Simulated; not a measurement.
A set of related cells and their work function (top / bottom face where they differ).

Cell A: a slab of Al (fcc, Fm-3m) cut along (111), 12 atoms, hexagonal cell of 4.95 Å (21.2 Å²), symmetry P-3m1 within 0.02 Å, 7.0 Å thick under 16 Å of vacuum, in-plane vectors held at the crystal's; planes from bottom to top: Al3 × 4; all atoms within 0.5 Å of the crystal's sites, so no reconstruction; spin state with PBE: run without spin, k-point mesh 11×11×1.
```
CELL_PARAMETERS angstrom
      4.94866     0.00000     0.00000
      2.47433     4.28567     0.00000
      0.00000     0.00000    22.99847
ATOMIC_POSITIONS crystal
  Al 0.00000 0.00000 0.34690
  Al 0.33333 0.00000 0.44934
  Al 0.00000 0.33333 0.55066
  Al 0.00000 0.00000 0.65310
  Al 0.33333 0.33333 0.34690
  Al 0.66667 0.33333 0.44934
  Al 0.33333 0.66667 0.55066
  Al 0.33333 0.33333 0.65310
  Al 0.66667 0.66667 0.34690
  Al 0.00000 0.66667 0.44934
  Al 0.66667 0.00000 0.55066
  Al 0.66667 0.66667 0.65310
```

Cell B: a slab of Pt (fcc, Fm-3m) cut along (111), 12 atoms, hexagonal cell of 4.86 Å (20.5 Å²), symmetry P-3m1 within 0.02 Å, 6.9 Å thick under 16 Å of vacuum, in-plane vectors held at the crystal's; planes from bottom to top: Pt3 × 4; all atoms within 0.5 Å of the crystal's sites, so no reconstruction; spin state with PBE: run without spin, k-point mesh 11×11×1.
```
CELL_PARAMETERS angstrom
      4.86447     0.00000     0.00000
      2.43224     4.21276     0.00000
      0.00000     0.00000    22.87940
ATOMIC_POSITIONS crystal
  Pt 0.00000 0.00000 0.34988
  Pt 0.33333 0.00000 0.45043
  Pt 0.00000 0.33333 0.54957
  Pt 0.00000 0.00000 0.65012
  Pt 0.33333 0.33333 0.34988
  Pt 0.66667 0.33333 0.45043
  Pt 0.33333 0.66667 0.54957
  Pt 0.33333 0.33333 0.65012
  Pt 0.66667 0.66667 0.34988
  Pt 0.00000 0.66667 0.45043
  Pt 0.66667 0.00000 0.54957
  Pt 0.66667 0.66667 0.65012
```

Computed with an electronic-structure code (plane waves, PAW), its PAW set soft_1, cutoff 420 eV, 500 eV for r2SCAN. The structures are at rest with PBE, within the held lattices; other levels are single points on them. Neutral cells; Fermi-Dirac smearing of at most 0.10 eV in the solids, energies taken to zero width. The lattices are those relaxed with PBE, so at other levels the solids can be strained, which adds to the spread. No structure search was made; lower ones may exist. Spin-orbit coupling is left out. Values are for these cell sizes. A dispersion term ran beside these levels; it doesn't touch the electrons. Vacuum level less Fermi level; the slabs are metallic.

### Question
What does PBE give for the work function (top / bottom face where they differ) of each cell (eV)?

### Answer
```
system   PBE
------  ----
A       4.05
B       5.68
```

With PBE the top face's value of B exceeds that of A by 1.63 eV.

### Question
How do the other levels compare?

### Answer
```csv
system,r2SCAN
A,4.09
B,5.74
```

With r2SCAN the top face's value of B exceeds that of A by 1.65 eV.

The program is a quantum-chemistry and plane-wave code.
